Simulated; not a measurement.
Where the default PAW files enter, the runs use the earlier of the program's two default sets.

The decay constant κ of evanescent states in the gap governs leakage through a thin film.

Given:

```yaml
crystal:
  lattice:
    - [4.01340, 0.00000, 0.00000]
    - [0.00000, 5.67580, 0.00000]
    - [2.00670, -2.83790, 2.00670]
  atoms:
    - { symbol: Al, position: [0.00000, 0.00000, 0.00000] }
    - { symbol: As, position: [0.50000, 0.75000, 0.00000] }
```

Space group of this cell: F-43m, zinc blende. The cell is taken as given.

Transport runs along the normal of the first two printed cell vectors, the (110) plane of the conventional cell.

No gap correction and no spin-orbit coupling; mid-gap is the computed energy nearest the middle.

**Question.** Predict the band gap and the smallest decay constant κ at mid-gap from r2SCAN run with an electronic-structure code.

**Answer.** Gap 1.81 eV on a 14×14×14 mesh; κ = 0.133 1/Å, at the zone centre.
